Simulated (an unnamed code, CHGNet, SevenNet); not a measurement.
## NiGe (Pnma, No. 62; start mp-1099): formation enthalpy by level of theory

No measured value is used here.

| level (code) | value (eV/atom) |
|---|---|
| CHGNet 0.3.0 (CHGNet) | (withheld) |
| SevenNet-0 (SevenNet) | -0.309 |
| SevenNet-l3i5 (SevenNet) | (withheld) |
| LDA (unnamed code) | -0.387 |
| PBE (unnamed code) | -0.304 |
| PBEsol (unnamed code) | -0.371 |
| PBE-D3(BJ) (unnamed code) | -0.363 |
| PBE-D4 (unnamed code) | -0.368 |

Question: Complete the blanks.

Answer: 
- CHGNet 0.3.0 (CHGNet), value (eV/atom): -0.395
- SevenNet-l3i5 (SevenNet), value (eV/atom): -0.322

CHGNet 0.3.0, SevenNet-0, SevenNet-l3i5, LDA, PBE, PBEsol, PBE-D3(BJ), PBE-D4: the relaxation could not lower the start's symmetry, so the cell can be a saddle point above a distorted one. CHGNet 0.3.0 was trained on energies with Materials Project's 2020 corrections, but these have no term for Ni–Ge compounds, so they don't explain its distance from PBE here. Each level is taken at its own relaxed cell. The unnamed code's density-functional and Hartree–Fock values are scalar-relativistic unless marked +SOC, with PAW data made under PBE.

Machine-learned potentials (CHGNet 0.3.0, SevenNet-0, SevenNet-l3i5) are trained on DFT data, which may include these solids.

A start named mp-… is a Materials Project structure, which can be a computed phase never made.

The unnamed code is a first-principles code.
